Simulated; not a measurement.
Starting geometry of a relaxation of a model of amorphous In₉Ga₉Zn₉O₃₅, as a machine-learned potential (CHGNet) left it. It is a model cell: composition and starting density were chosen by hand, and all elements were melted together. Formal charges leave 2 electrons over.

```xyz
62
Lattice="9.2127 0.0000 0.0000 0.0000 9.2127 0.0000 0.0000 0.0000 9.2127" Properties=species:S:1:pos:R:3 pbc="T T T"
In     0.6856     0.2315     3.9139
In     6.7584     1.4560     4.2070
In     8.5263     5.7019     1.2017
In     1.1637     3.1426     5.9327
In     0.1434     6.2989     4.4076
In     2.9104     9.1760     7.0914
In     8.2228     2.7556     9.0350
In     5.1321     3.3769     1.3872
In     5.5332     6.5780     8.8296
Ga     2.4137     4.5792     9.0820
Ga     2.5667     4.6892     2.9017
Ga     5.7693     4.9498     4.1658
Ga     8.7413     0.1970     6.8518
Ga     6.2793     7.6254     2.9544
Ga     6.0936     7.7542     6.1772
Ga     3.3409     7.8392     3.7177
Ga     1.9521     7.6796     0.8070
Ga     5.9443     1.1421     7.6571
Zn     4.5071     0.4176     1.3314
Zn     3.7212     1.8491     4.5348
Zn     0.4348     6.3104     7.5990
Zn     8.6016     3.2143     2.9473
Zn     4.6146     3.5805     7.1698
Zn     7.2665     4.5838     6.4045
Zn     3.1512     5.8325     6.1521
Zn     1.8466     1.6641     0.9236
Zn     8.2206     8.9942     1.0136
O      2.5883     4.1332     7.2511
O      1.0653     1.2619     7.0407
O      7.5583     9.0703     2.9547
O      0.0058     1.6858     1.4289
O      0.0064     4.9952     6.0580
O      0.0458     8.1665     5.5228
O      5.1653     7.7504     4.6054
O      5.3903     1.6350     0.1989
O      4.5369     4.8172     2.8253
O      4.5235     7.9512     2.2065
O      4.9886     1.7097     3.0164
O      0.5162     4.8757     2.8280
O      2.7300     0.0888     4.8284
O      0.1859     7.4617     0.1771
O      2.5276     5.9540     1.1404
O      7.2266     6.1847     3.7694
O      7.7864     0.5855     8.4456
O      4.3635     1.6698     6.5672
O      6.9382     0.3387     6.0484
O      5.0058     5.0909     5.8672
O      6.9547     3.5518     4.4582
O      7.0375     6.5139     7.2204
O      4.6426     4.6924     8.8984
O      1.6943     8.2121     2.6012
O      5.0450     8.4056     7.6593
O      2.2655     7.1366     7.3440
O      8.9815     1.9866     4.4957
O      6.7926     2.9942     7.4707
O      7.3162     3.8703     1.4204
O      2.4325     3.2900     4.2662
O      2.7786     3.3102     1.2731
O      2.4566     6.2119     4.2922
O      0.3867     4.5625     8.9045
O      2.7120     0.0916     0.1646
O      6.8787     7.0908     1.1363
```

Calculation: PBE, scalar-relativistic without spin-orbit coupling (plane waves to 420 eV, PAW). Sampling: the zone centre alone; Fermi-Dirac width 0.02 eV; no spin polarisation. The cell is held.

Cut-offs for bonds: In-In 3.12 Å, In-Ga 2.90 Å, In-Zn 2.90 Å, In-O 2.60 Å, Ga-Ga 2.68 Å, Ga-Zn 2.68 Å, Ga-O 2.40 Å, Zn-Zn 2.68 Å, Zn-O 2.60 Å, O-O 1.58 Å. Two cations that share two anions don't count as bonded, nor two that share one unless they lie closer than In-In 3.04 Å, In-Ga 2.82 Å, In-Zn 2.82 Å, Ga-Ga 2.61 Å, Ga-Zn 2.61 Å, Zn-Zn 2.61 Å.

Task: What does the relaxation do?

Result: The energy falls by 2 meV/atom in 6 steps, and the largest force component goes from 0.46 to 0.020 eV/Å. The calculation finished and met its thresholds. Stress components of up to 1.2 GPa stay. Mean coordination at one set of cut-offs (metal atoms count anions alone where O, N, F or Cl are present): In 5.11 to 5.11, Ga 4.78 to 4.78, Zn 4.33 to 4.44, O 3.66 to 3.69.

Task: Which 12 atoms move most, and how (Å, apart from the cell's own change and a common shift)?

Result: 
```tsv
atom	dx	dy	dz
O53	-0.02	0.01	0.11
O48	-0.05	0.00	0.07
In1	-0.03	0.02	-0.08
O47	-0.01	0.07	0.05
Zn27	-0.04	-0.05	-0.06
O31	0.03	-0.05	0.06
O43	0.02	-0.02	-0.08
Zn21	-0.07	0.02	0.02
Ga13	-0.02	0.03	-0.07
O29	-0.04	0.05	0.03
O37	-0.03	-0.04	-0.05
In7	0.05	-0.04	0.03
```
